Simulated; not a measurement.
GaP (F-43m): ε∞ = 9.349, static ε₀ = 11.37, effective LO energy 49.2 meV, electron mass 0.345 mₑ (band masses from PBEsol with spin-orbit coupling, rigid bands, cell and atoms relaxed with PBEsol; dielectric constants and zone-centre modes from r2SCAN on its own relaxed cell).

Work out the Fröhlich coupling α = (1/ε∞ − 1/ε₀) √(m Ry/ħω_LO) and what it means for transport at 300 K.

1/ε∞ − 1/ε₀ = 0.0190 and √(m × 13.606 eV/ħω) = 9.77, so α = 0.186; in weak coupling the polaron mass is about m(1 + α/6). By the iterated Boltzmann equation for weak coupling, the polar-phonon-limited mobility is 990 cm²/(V·s) at 300 K (3100 at 200 K, 550 at 400 K).

Model: isotropic Fröhlich coupling of one parabolic band to one effective longitudinal optical (LO) phonon, from the dielectric constants and phonon modes at the zone centre, chosen so that α equals the sum over the polar modes. Acoustic, nonpolar, intervalley and impurity scattering are left out, and they lower the mobility further; with several valleys or bands the averaged mass is a rough stand-in. Semilocal functionals tend to overestimate ε∞, which makes α low and the mobility high.
